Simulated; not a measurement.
A junction of AlP and ZnS (zinc blende or diamond type) with the (110) plane, the lattice of AlP, plain interfaces has a valence offset of -0.73 eV and a conduction offset of +0.03 eV (ZnS less AlP; cell of 7/7 layers).

Plane-wave PAW runs of the program at 420 eV without spin–orbit coupling: superlattices relaxed at PBE give the line-up of the potential, and HSE06 the edges of the strained bulks, on coarser meshes and at the points of PBE's edges. Conduction edges are the lowest valleys, and lattices are PBE's, which mostly lie over measured ones. Materials are held in the type named, stable or not, and perovskites are cubic and untilted by symmetry.

The pair is picked from cases where an offset moves by 0.05 eV or more; larger jumps than 0.2 eV per 1 % of strain, or 0.6 eV, are left out as doubtful line-ups.

Question: How do they change on going to the lattice of ZnS, all else kept?

Answer: The valence offset moves by -0.13 eV to -0.86 eV, and the conduction offset moves by +0.17 eV to +0.20 eV.
